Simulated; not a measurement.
A working input for MgB₂ (P6/mmm, 3 atoms in the cell) (DFT, LDA (PW92), plane waves, PAW files made with PBE):

Input:
```yaml
# MgB2
crystal:
  lattice:
    - [2.98864100, 0.00000000, 0.00000000]
    - [-1.49432100, 2.58823900, 0.00000000]
    - [0.00000000, 0.00000000, 3.43566500]
  atoms:
    - { symbol: Mg, position: [0.00000000, 0.00000000, 0.00000000] }
    - { symbol: B, position: [0.66666700, 0.33333300, 0.50000000] }
    - { symbol: B, position: [0.33333300, 0.66666700, 0.50000000] }
kpoints:
  mp_grid:
    grid: [10, 10, 8]
hamiltonian:
  xc: lda
  pseudopotentials:
    paw: { folder: ./paw }
    kind: paw
scf:
  occupations:
    method: methfessel_paxton
    width: 0.0147 Ry
output:
  forces: true
  eigenvalues: true
  stress: true
```

The run converged in 6 iterations: free energy E − TS (on the zero of these files) -2201.5703 eV; Fermi level (on the code's own zero) 10.02 eV; pressure 7.09 GPa. Each of these slips is then made, one at a time:

(1)
```diff
-    width: 0.0147 Ry
+    width: 0.1 Ry
```

(2)
```diff
-    - [2.98864100, 0.00000000, 0.00000000]
-    - [-1.49432100, 2.58823900, 0.00000000]
-    - [0.00000000, 0.00000000, 3.43566500]
+    - [5.64771300, 0.00000000, 0.00000000]
+    - [-2.82385700, 4.89106300, 0.00000000]
+    - [0.00000000, 0.00000000, 6.49246600]
```

Q: What happens in each case?

A: 
(1) A smearing width that is far too large. The run converged in 7 iterations without an error; against the sound input the free energy goes down by 3.4 meV/atom and the pressure goes from 7.09 to 6.99 GPa.

(2) Cell lengths in the wrong unit (bohr against Å). The run converged in 7 iterations without an error; against the sound input the free energy rises by 4.61 eV/atom and the pressure goes from 7.09 to -3.88 GPa.

The starting cell comes from a database of computed structures (which also holds hypothetical and non-ambient phases and stackings), without a prior relaxation at this level. Its lattice was rescaled by a random factor within 2.5 % of one. In the base run, with a pressure of about 7 GPa the cell is away from its equilibrium volume at this level. The program's pressure includes its estimate of the finite-basis (Pulay) stress.

Left out of this page: 4 runs of the series outside the window shown, repeating another row's setting, or not comparable.
